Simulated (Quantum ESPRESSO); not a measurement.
**Worked example: self-consistent single point of Ba₃PbO (Pm-3m, 5 atoms in the cell) in Quantum ESPRESSO**

Computed with LDA (PZ), GBRV 1.5 ultrasoft (LDA) pseudopotentials (plane waves; Quantum ESPRESSO).

Input:

```fortran
&control
    calculation = 'scf'
    prefix = 'Ba3PbO'
    outdir = './tmp'
    pseudo_dir = './'
    tprnfor = .true.
    tstress = .true.
/
&system
    ibrav = 0
    nat = 5
    ntyp = 3
    ecutwfc = 40
    ecutrho = 200
    occupations = 'smearing'
    smearing = 'marzari-vanderbilt'
    degauss = 0.019992
/
&electrons
    conv_thr = 1.0e-11
    mixing_beta = 0.7
/
ATOMIC_SPECIES
Ba   137.3270  ba_lda_v1.uspp.F.UPF
Pb   207.2000  pb_lda_v1.uspp.F.UPF
O     15.9990  o_lda_v1.2.uspp.F.UPF
CELL_PARAMETERS bohr
  10.6372192226     0.0000000000     0.0000000000
   0.0000000000    10.6372192226     0.0000000000
   0.0000000000     0.0000000000    10.6372192226
ATOMIC_POSITIONS crystal
Ba    0.5000000000    0.0000000000    0.5000000000
Ba    0.0000000000    0.5000000000    0.5000000000
Ba    0.5000000000    0.5000000000    0.0000000000
Pb    0.0000000000    0.0000000000    0.0000000000
O     0.5000000000    0.5000000000    0.5000000000
K_POINTS automatic
6 6 6  0 0 0
```

Log, with long lists cut:

```
     Message from routine setup:
     using ibrav=0 with symmetry is DISCOURAGED, use correct ibrav instead
     G-vector sticks info
     --------------------
     sticks:   dense  smooth     PW     G-vecs:    dense   smooth      PW
     Sum        1789    1449    421                57555    41155    6451

     bravais-lattice index     =            0
     lattice parameter (alat)  =      10.6372  a.u.
     unit-cell volume          =    1203.6060 (a.u.)^3
     number of atoms/cell      =            5
     number of atomic types    =            3
     number of electrons       =        50.00
     number of Kohn-Sham states=           30
     kinetic-energy cutoff     =      40.0000  Ry
     charge density cutoff     =     200.0000  Ry
     scf convergence threshold =      1.0E-11
     mixing beta               =       0.7000
     number of iterations used =            8  plain     mixing
     Exchange-correlation= SLA  PZ   NOGX NOGC
                           (   1   1   0   0   0   0   0)

     crystal axes: (cart. coord. in units of alat)
               a(1) = (   1.000000   0.000000   0.000000 )
               a(2) = (   0.000000   1.000000   0.000000 )
               a(3) = (   0.000000   0.000000   1.000000 )

     reciprocal axes: (cart. coord. in units 2 pi/alat)
               b(1) = (  1.000000  0.000000  0.000000 )
               b(2) = (  0.000000  1.000000  0.000000 )
               b(3) = (  0.000000  0.000000  1.000000 )

     ./ba_lda_v1.uspp.F.UPF
     Pseudo is Ultrasoft + core correction, Zval = 10.0
     Using radial grid of  907 points,  7 beta functions with:
     Q(r) pseudized with  6 coefficients,  rinner =    1.700   1.700   1.700
                                                       1.700   1.700   1.700
                                                       1.700

     ./pb_lda_v1.uspp.F.UPF
     Pseudo is Ultrasoft + core correction, Zval = 14.0
     Using radial grid of  899 points,  6 beta functions with:
     Q(r) pseudized with  6 coefficients,  rinner =    1.000   1.000   1.000
                                                       1.000   1.000

     ./o_lda_v1.2.uspp.F.UPF
     Pseudo is Ultrasoft + core correction, Zval =  6.0
     Using radial grid of  737 points,  5 beta functions with:
     Q(r) pseudized with  8 coefficients,  rinner =    0.900   0.900   0.900
                                                       0.900   0.900

     atomic species   valence    mass     pseudopotential
     Ba               10.00   137.32700     Ba( 1.00)
     Pb               14.00   207.20000     Pb( 1.00)
     O                 6.00    15.99900     O ( 1.00)

     48 Sym. Ops., with inversion, found

   Cartesian axes

     site n.     atom                  positions (alat units)
         1        Ba     tau(   1) = (   0.5000000   0.0000000   0.5000000  )
         2        Ba     tau(   2) = (   0.0000000   0.5000000   0.5000000  )
         3        Ba     tau(   3) = (   0.5000000   0.5000000   0.0000000  )
         4        Pb     tau(   4) = (   0.0000000   0.0000000   0.0000000  )
         5        O      tau(   5) = (   0.5000000   0.5000000   0.5000000  )

     number of k points=    20  Marzari-Vanderbilt smearing, width (Ry)=  0.0200
                       cart. coord. in units 2pi/alat
        k(    1) = (   0.0000000   0.0000000   0.0000000), wk =   0.0092593
        k(    2) = (   0.0000000   0.0000000   0.1666667), wk =   0.0555556
        k(    3) = (   0.0000000   0.0000000   0.3333333), wk =   0.0555556
   [... 17 lines left out ...]

     Dense  grid:    57555 G-vectors     FFT dimensions: (  48,  48,  48)

     Smooth grid:    41155 G-vectors     FFT dimensions: (  45,  45,  45)

     Initial potential from superposition of free atoms

     starting charge      49.9601, renormalised to      50.0000

     negative rho (up, down):  3.115E-01 0.000E+00

     Self-consistent Calculation

     iteration #  1     ecut=    40.00 Ry     beta= 0.70
     Davidson diagonalization with overlap
     ethr =  1.00E-02,  avg # of iterations =  2.0

     negative rho (up, down):  2.981E-01 0.000E+00

     total energy              =    -407.26524868 Ry
     estimated scf accuracy    <       0.84100953 Ry

     iteration #  2     ecut=    40.00 Ry     beta= 0.70
     Davidson diagonalization with overlap
     ethr =  1.68E-03,  avg # of iterations =  4.5

     negative rho (up, down):  2.942E-01 0.000E+00

     total energy              =    -406.36205895 Ry
     estimated scf accuracy    <       7.87827521 Ry

     iteration #  3     ecut=    40.00 Ry     beta= 0.70
     Davidson diagonalization with overlap
     ethr =  1.68E-03,  avg # of iterations =  4.0

     negative rho (up, down):  2.924E-01 0.000E+00

     total energy              =    -407.74513482 Ry
     estimated scf accuracy    <       0.16119391 Ry

   [... 11 blocks of this kind left out ...]

     iteration # 15     ecut=    40.00 Ry     beta= 0.70
     Davidson diagonalization with overlap
     ethr =  1.00E-13,  avg # of iterations =  6.2

     negative rho (up, down):  2.905E-01 0.000E+00

     total energy              =    -407.72890849 Ry
     estimated scf accuracy    <          2.4E-11 Ry

     iteration # 16     ecut=    40.00 Ry     beta= 0.70
     Davidson diagonalization with overlap
     ethr =  1.00E-13,  avg # of iterations =  2.4

     negative rho (up, down):  2.905E-01 0.000E+00

     End of self-consistent calculation

          k = 0.0000 0.0000 0.0000 (  5137 PWs)   bands (ev):

   -20.1873 -20.0077 -20.0077  -8.8243  -7.3863  -7.3863  -7.3863  -7.3783
    -7.3783  -5.7638  -5.7638  -5.7638  -5.1638  -5.1638  -5.1638  -4.8867
    -4.8867  -4.8867   0.6160   5.6344   5.6344   5.6344   8.2673   8.2673
     8.5410   8.5410   8.5410   8.8216   8.8216   8.8217

          k = 0.0000 0.0000 0.1667 (  5141 PWs)   bands (ev):

   -20.1766 -20.0180 -20.0076  -8.8781  -7.3884  -7.3884  -7.3863  -7.3797
    -7.3777  -5.7309  -5.7309  -5.6623  -5.1758  -5.1758  -5.1682  -4.9104
    -4.9104  -4.8914   0.6876   5.3377   5.6079   5.6079   7.4635   8.2477
     8.2477   8.4879   8.6088   8.7113   9.2505   9.2505

   [... 18 blocks of this kind left out ...]

     the Fermi energy is     8.2306 ev

!    total energy              =    -407.72890849 Ry
     estimated scf accuracy    <          7.3E-13 Ry
     smearing contrib. (-TS)   =       0.00547276 Ry
     internal energy E=F+TS    =    -407.73438126 Ry

     The total energy is F=E-TS. E is the sum of the following terms:
     one-electron contribution =     -83.81253770 Ry
     hartree contribution      =      66.15496372 Ry
     xc contribution           =    -153.40460144 Ry
     ewald contribution        =    -236.67220584 Ry

     convergence has been achieved in  16 iterations

     negative rho (up, down):  2.905E-01 0.000E+00

     Forces acting on atoms (cartesian axes, Ry/au):

     atom    1 type  1   force =     0.00000000    0.00000000    0.00000000
   [... zero for the other atoms too ...]

     Total force =     0.000000     Total SCF correction =     0.000000

     negative rho (up, down):  2.905E-01 0.000E+00
          total   stress  (Ry/bohr**3)                   (kbar)     P=      -47.14
  -0.00032043   0.00000000   0.00000000          -47.14        0.00        0.00
   0.00000000  -0.00032043   0.00000000            0.00      -47.14        0.00
   0.00000000   0.00000000  -0.00032043            0.00        0.00      -47.14

   JOB DONE.
```

The run converged in 16 iterations.

The starting cell comes from a database of computed structures (which also holds hypothetical and non-ambient phases and stackings), without a prior relaxation at this level. Its lattice was rescaled by a random factor within 2.5 % of one. With a pressure of about -5 GPa the cell is away from its equilibrium volume at this level. The run gives no clean gap (levels at the Fermi energy touch, overlap or are partly filled at this smearing), which alone does not show that the compound is a metal.

Cost on one core of a shared machine: roughly 2 min.
